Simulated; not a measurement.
Results of PBEsol+SOC (plane waves, PAW) for MoC2N4 (model structure, started from the MoSi2N4 type, P6₃/mmc, No. 194, 14 atoms in the cell).

Input file:

Input:
```yaml
crystal:
  lattice:
    - [2.6049429198, 0.0, 0.0]
    - [-1.3024714599, 2.255946744, 0.0]
    - [0.0, 0.0, 19.9607172905]
  atoms:
    - { symbol: Mo, position: [0.3333333333, 0.6666666667, 0.25] }
    - { symbol: Mo, position: [0.6666666667, 0.3333333333, 0.75] }
    - { symbol: N, position: [0.6666666667, 0.3333333333, 0.3175704132] }
    - { symbol: N, position: [0.3333333333, 0.6666666667, 0.8175704132] }
    - { symbol: N, position: [0.3333333333, 0.6666666667, 0.6824295868] }
    - { symbol: N, position: [0.6666666667, 0.3333333333, 0.1824295868] }
    - { symbol: C, position: [0.6666666667, 0.3333333333, 0.3888930246] }
    - { symbol: C, position: [0.3333333333, 0.6666666667, 0.8888930246] }
    - { symbol: C, position: [0.3333333333, 0.6666666667, 0.6111069754] }
    - { symbol: C, position: [0.6666666667, 0.3333333333, 0.1111069754] }
    - { symbol: N, position: [0.0, 0.0, 0.4145437307] }
    - { symbol: N, position: [0.0, 0.0, 0.9145437307] }
    - { symbol: N, position: [0.0, 0.0, 0.5854562693] }
    - { symbol: N, position: [0.0, 0.0, 0.0854562693] }
basis:
  ecutwfc: 520
  ecutrho_ratio: 4
  xc_grid: 2
kpoints:
  mp_grid: { grid: [12, 12, 2] }
  band_path: { path: [[0, 0, 0], [0.104167, 0.104167, 0]], npoints: 1 }
hamiltonian:
  xc: pbesol
  dispersion: none
  pseudopotentials: { kind: paw }
scf:
  occupations: { method: fermi_dirac, width: 0.01 }
  convergence: { dr2_threshold: 0.0000000014 }
output:
  forces: true
  stress: true
  eigenvalues: true
  write_bands: true
magnetization:
  noncollinear: true
  spin_orbit: true
```

The run printed, among other lines:

```
Crystal: 14 atoms, lattice volume = 117.301 Å³
Basis set: ecut = 520 eV, 3123 PW (Γ), exchange–correlation on 40×40×300 points (8 copies of the dense FFT grid, shifted against one another)
Bands: 112, of which v1, the nominal top of the filled ones, is band 84 counted from 1 (83 counted from 0)
Symmetry: 24 space group operations + 24 with time reversal
k-points: 38 of 288
Initial density: superposition of atomic densities (chi_scale 0.1, normalization cell, long waves of neutral atoms (reshape's long-wave potential 2.11 eV rms, cloud 2.25 Å wide))
Functional: x = pbesol(κ = 0.804, μ = 0.12345679012345678), c = pbesol(β = 0.046)
SCF 1 converged in 12 iterations: F = -13809.188237 eV  dr2 = 4.43e-10
SCF converged after 12 iterations
Free energy (F): -13809.188237 eV
Internal energy: -13809.188237 eV  (E = F + TS)
E sigma→0 (E₀):  -13809.188237 eV
Fermi energy:    12.931710 eV
--- Forces (eV/Å), atoms counted from 1 ---
  atom   1  Mo    -0.00000000    -0.00000000     0.00000000
  atom   2  Mo    -0.00000000     0.00000000     0.00000000
  atom   3  N     -0.00000000    -0.00000000    -0.14907384
  atom   4  N     -0.00000000     0.00000000    -0.14907384
  atom   5  N     -0.00000000     0.00000000     0.14907384
  atom   6  N     -0.00000000    -0.00000000     0.14907384
  atom   7  C      0.00000000    -0.00000000     0.03996474
  atom   8  C      0.00000000     0.00000000     0.03996474
  atom   9  C      0.00000000     0.00000000    -0.03996474
  atom  10  C      0.00000000    -0.00000000    -0.03996474
  atom  11  N      0.00000000     0.00000000    -0.20322830
  atom  12  N     -0.00000000    -0.00000000    -0.20322830
  atom  13  N     -0.00000000    -0.00000000     0.20322830
  atom  14  N     -0.00000000     0.00000000     0.20322830
--- Stress (GPa, compression-positive) ---
       -3.466723       0.000000       0.000000
       -0.000000      -3.466723       0.000000
        0.000000       0.000000      -2.776528
  P = ⅓ Tr σ = -3.2367 GPa (-32.367 kbar)
```

The PAW data were made under PBE.

Note: the relaxation could raise the start's symmetry but not lower it, so the cell can be a saddle point. Note: cell and atoms aren't relaxed at this level (largest force component 0.20 eV/Å, pressure -3.2 GPa). Note: the cell has widely spaced layers and the level no dispersion term, so the stress across the layers lacks their dispersion attraction.

Cost on a shared machine: around 5 core-minutes (rough).

A model structure was made by putting elements into a prototype or built by hand; it is no filed structure, need not be a known phase, and can be a saddle point held by its symmetry.

The program is a code for electronic structure.
